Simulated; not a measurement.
## A computed series for KNbO3: element substitutions

Consider KNbO3 in the cubic perovskite structure (space group Pm-3m, No. 221; a = 3.986 Å).

Each row replaces one element on all its sites; cell and atoms are relaxed.

Computed with PBEsol, spin-orbit coupling left out.

Problem. Only one of these keeps a band gap. Which?
(A) O → Se
(B) Nb → Ta
(C) Nb → Be

Solution. B, Nb → Ta. Computed: O → Se: zero; Nb → Be: zero; Nb → Ta: 2.14 eV

The magnetic state is the one reached from the starting moments; the real material's order can differ, and small cells can't hold many antiferromagnetic ones. Spin-orbit coupling, missing from the scalar runs, can matter with Ta. Stability against distortions was not tested. As relaxed here, KNbSe3 and KBeO3 are hypothetical phases, not in the database extracts checked. Spin-polarised in the final run: KBeO3; the other runs are not. Many cubic perovskites are stable only at high temperature; tilts and polar distortions were not tested. KNbSe3 has a high density of states at the Fermi level and may be magnetic at this level. This is not the structure that KNbO3 has at room temperature and ambient pressure.
